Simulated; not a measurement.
BP, response to strain

Start from BP in the zinc blende structure (space group F-43m, No. 216; a = 4.491 Å). Axes: x, y, z lie along the cube axes.

Strains are applied to the cell and any free atomic positions relax; under biaxial strain the out-of-plane vector relaxes too.

Calculations: LDA (plane waves to 420 eV, PAW, no SOC).

Candidates:
(a) biaxial strain −0.42 %, plane normal [111], relaxed out of plane
(b) biaxial strain +1.67 %, plane normal [111], relaxed out of plane
(c) biaxial strain −1.25 %, plane normal [111], relaxed out of plane
(d) biaxial strain +2.50 %, plane normal [111], relaxed out of plane

### Question
Order them by out-of-plane strain, lowest first.

### Answer
(d) biaxial strain +2.50 %, plane normal [111], relaxed out of plane (-0.50 %), (b) biaxial strain +1.67 %, plane normal [111], relaxed out of plane (-0.34 %), (a) biaxial strain −0.42 %, plane normal [111], relaxed out of plane (+0.09 %), (c) biaxial strain −1.25 %, plane normal [111], relaxed out of plane (+0.27 %)

Stability against distortions was not tested.

The program is an electronic-structure code.
